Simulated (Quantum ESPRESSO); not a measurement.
**Quantum ESPRESSO run on TiS (P6_3/mmc, 4 atoms in the cell): self-consistent single point**

Computed with LDA (PZ), GBRV 1.5 ultrasoft (LDA) pseudopotentials (plane waves; Quantum ESPRESSO).

Input:

```fortran
&control
   calculation = 'scf'
   prefix = 'tis'
   outdir = './tmp'
   pseudo_dir = './'
   tprnfor = .true.
   tstress = .true.
/
&system
   ibrav = 4
   A = 3.28020027
   C = 6.42130000
   nat = 4
   ntyp = 2
   ecutwfc = 50
   ecutrho = 400
   occupations = 'smearing'
   smearing = 'fermi-dirac'
   degauss = 0.0073499
/
&electrons
   conv_thr = 1.0e-11
   mixing_beta = 0.3
/
ATOMIC_SPECIES
Ti    47.8670  ti_lda_v1.4.uspp.F.UPF
S     32.0600  s_lda_v1.4.uspp.F.UPF
ATOMIC_POSITIONS alat
Ti    0.00000000    0.57735027    0.48939847
Ti    0.50000000    0.28867514    1.46819542
S     0.00000000    0.00000000    0.00000000
S     0.00000000    0.00000000    0.97879694
K_POINTS automatic
9 9 4  0 0 0
```

Output (repeated stretches shortened):

```
     G-vector sticks info
     --------------------
     sticks:   dense  smooth     PW     G-vecs:    dense   smooth      PW
     Sum        1057     517    163                54545    19207    3253

     bravais-lattice index     =            4
     lattice parameter (alat)  =       6.1987  a.u.
     unit-cell volume          =     403.7857 (a.u.)^3
     number of atoms/cell      =            4
     number of atomic types    =            2
     number of electrons       =        36.00
     number of Kohn-Sham states=           22
     kinetic-energy cutoff     =      50.0000  Ry
     charge density cutoff     =     400.0000  Ry
     scf convergence threshold =      1.0E-11
     mixing beta               =       0.3000
     number of iterations used =            8  plain     mixing
     Exchange-correlation=  SLA  PZ   NOGX NOGC
                           (   1   1   0   0   0   0   0)

     crystal axes: (cart. coord. in units of alat)
               a(1) = (   1.000000   0.000000   0.000000 )
               a(2) = (  -0.500000   0.866025   0.000000 )
               a(3) = (   0.000000   0.000000   1.957594 )

     reciprocal axes: (cart. coord. in units 2 pi/alat)
               b(1) = (  1.000000  0.577350 -0.000000 )
               b(2) = (  0.000000  1.154701  0.000000 )
               b(3) = (  0.000000 -0.000000  0.510831 )

     ./ti_lda_v1.4.uspp.F.UPF
     Pseudo is Ultrasoft + core correction, Zval = 12.0
     Using radial grid of  851 points,  6 beta functions with:
     Q(r) pseudized with  6 coefficients,  rinner =    1.000   1.000   1.000
                                                       1.000   1.000

     ./s_lda_v1.4.uspp.F.UPF
     Pseudo is Ultrasoft + core correction, Zval =  6.0
     Using radial grid of  907 points,  6 beta functions with:
     Q(r) pseudized with  8 coefficients,  rinner =    1.300   1.300   1.300
                                                       1.300   1.300

     atomic species   valence    mass     pseudopotential
     Ti               12.00    47.86700     Ti( 1.00)
     S                 6.00    32.06000     S ( 1.00)

     24 Sym. Ops., with inversion, found (12 have fractional translation)

   Cartesian axes

     site n.     atom                  positions (alat units)
         1        Ti     tau(   1) = (   0.0000000   0.5773503   0.4893985  )
         2        Ti     tau(   2) = (   0.5000000   0.2886751   1.4681954  )
         3        S      tau(   3) = (   0.0000000   0.0000000   0.0000000  )
         4        S      tau(   4) = (   0.0000000   0.0000000   0.9787969  )

     number of k points=    36  Fermi-Dirac smearing, width (Ry)=  0.0073
                       cart. coord. in units 2pi/alat
        k(    1) = (   0.0000000   0.0000000   0.0000000), wk =   0.0061728
        k(    2) = (   0.0000000   0.0000000   0.1277078), wk =   0.0123457
        k(    3) = (   0.0000000   0.0000000  -0.2554156), wk =   0.0061728
   [... 33 lines left out ...]

     Dense  grid:    54545 G-vectors     FFT dimensions: (  40,  40,  80)

     Smooth grid:    19207 G-vectors     FFT dimensions: (  27,  27,  60)

     Initial potential from superposition of free atoms

     starting charge      33.9999, renormalised to      36.0000

     negative rho (up, down):  2.085E-03 0.000E+00

     Self-consistent Calculation

     iteration #  1     ecut=    50.00 Ry     beta= 0.30
     Davidson diagonalization with overlap
     ethr =  1.00E-02,  avg # of iterations =  3.2

     Threshold (ethr) on eigenvalues was too large:
     Diagonalizing with lowered threshold

     Davidson diagonalization with overlap
     ethr =  8.33E-04,  avg # of iterations =  3.3

     negative rho (up, down):  2.021E-03 0.000E+00

     total energy              =    -287.02241562 Ry
     estimated scf accuracy    <       0.37492676 Ry

     iteration #  2     ecut=    50.00 Ry     beta= 0.30
     Davidson diagonalization with overlap
     ethr =  1.04E-03,  avg # of iterations =  2.9

     negative rho (up, down):  1.725E-03 0.000E+00

     total energy              =    -287.06040989 Ry
     estimated scf accuracy    <       0.03602170 Ry

     iteration #  3     ecut=    50.00 Ry     beta= 0.30
     Davidson diagonalization with overlap
     ethr =  1.00E-04,  avg # of iterations =  5.8

     negative rho (up, down):  1.124E-03 0.000E+00

     total energy              =    -287.05658580 Ry
     estimated scf accuracy    <       0.03157791 Ry

   [... 24 blocks of this kind left out ...]

     iteration # 28     ecut=    50.00 Ry     beta= 0.30
     Davidson diagonalization with overlap
     ethr =  8.37E-13,  avg # of iterations =  1.8

     negative rho (up, down):  9.588E-04 0.000E+00

     total energy              =    -287.07312249 Ry
     estimated scf accuracy    <          1.0E-10 Ry

     iteration # 29     ecut=    50.00 Ry     beta= 0.30
     Davidson diagonalization with overlap
     ethr =  2.84E-13,  avg # of iterations =  4.9

     negative rho (up, down):  9.588E-04 0.000E+00

     End of self-consistent calculation

          k = 0.0000 0.0000 0.0000 (  2361 PWs)   bands (ev):

   -43.2815 -43.2746 -20.0756 -19.9675 -19.7414 -19.7414 -19.7361 -19.7361
    -2.3536  -0.9101   5.4198  10.1250  10.1250  10.6585  10.8805  10.8805
    11.6871  13.1203  13.1203  13.4206  13.4206  14.2488

          k = 0.0000 0.0000 0.1277 (  2385 PWs)   bands (ev):

   -43.2805 -43.2756 -20.0600 -19.9835 -19.7406 -19.7406 -19.7368 -19.7368
    -2.1842  -1.1810   5.9865   9.2197  10.1866  10.1866  10.6916  10.6916
    12.7361  13.4319  13.4319  13.5912  13.5912  14.1040

   [... 34 blocks of this kind left out ...]

     the Fermi energy is    13.6753 ev

!    total energy              =    -287.07312249 Ry
     estimated scf accuracy    <          6.0E-13 Ry
     smearing contrib. (-TS)   =      -0.00748679 Ry
     internal energy E=F+TS    =    -287.06563569 Ry

     The total energy is F=E-TS. E is the sum of the following terms:
     one-electron contribution =     -78.64624579 Ry
     hartree contribution      =      55.59367359 Ry
     xc contribution           =     -52.99092161 Ry
     ewald contribution        =    -211.02214188 Ry

     convergence has been achieved in  29 iterations

     negative rho (up, down):  9.588E-04 0.000E+00

     Forces acting on atoms (cartesian axes, Ry/au):

     atom    1 type  1   force =    -0.00000000    0.00000000    0.00000000
   [... zero for the other atoms too ...]

     Total force =     0.000000     Total SCF correction =     0.000000

     negative rho (up, down):  9.588E-04 0.000E+00
          total   stress  (Ry/bohr**3)                   (kbar)     P=      -62.68
  -0.00032526   0.00000000   0.00000000          -47.85        0.00        0.00
   0.00000000  -0.00032526   0.00000000            0.00      -47.85        0.00
   0.00000000   0.00000000  -0.00062774            0.00        0.00      -92.34

   JOB DONE.
```

The run converged in 29 iterations.

The starting cell comes from a database of published, mostly measured structures (it also holds non-ambient and calculated ones), without a prior relaxation at this level. In this cell Ti sits on the trigonal-prismatic sites and S on the octahedral ones (anti-NiAs), the reverse of the NiAs-type structure usually given for TiS, so the energy, bands and stress belong to this swapped arrangement. Spin polarisation is off, so a magnetic state, if there is one, cannot be reached. With a pressure of about -6 GPa the cell is away from its equilibrium volume at this level.

Cost on one core of a shared machine: roughly 70 s.
